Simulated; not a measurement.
# A computed series for V5Si3: pressure series

The reference is V$_{5}$Si$_{3}$ (space group I4/mcm, No. 140; a = 9.3088 Å, c = 4.6773 Å).

Cell and atoms are relaxed at each pressure.

The values are results of PBEsol, without spin-orbit coupling, not measurements.

| case | c/a ratio | density |
|---|---|---|
| base | 0.502 | 5.55 g/cm³ |
| pressure −2 GPa | 0.503 | 5.50 g/cm³ |
| pressure −1 GPa | 0.503 | … |
| pressure 0.3 GPa | 0.502 | 5.56 g/cm³ |
| pressure 0.7 GPa | 0.502 | 5.57 g/cm³ |
| pressure 1.5 GPa | 0.502 | 5.59 g/cm³ |
| pressure 3 GPa | 0.502 | 5.63 g/cm³ |
| pressure 5 GPa | 0.502 | 5.68 g/cm³ |
| pressure 7.5 GPa | 0.501 | 5.75 g/cm³ |
| pressure 10 GPa | 0.501 | … |

### Question
Fill in the withheld entries from the trend.

### Answer

- pressure −1 GPa, density: 5.53 g/cm³
- pressure 10 GPa, density: 5.81 g/cm³

Load acts through the strain it causes; cell and atoms are relaxed under it. No phonon test of stability was made. Competing high-pressure phases were not computed. Starting moments died away, wholly or in part, for the base; another magnetic solution may exist. All final runs are without spin polarisation.
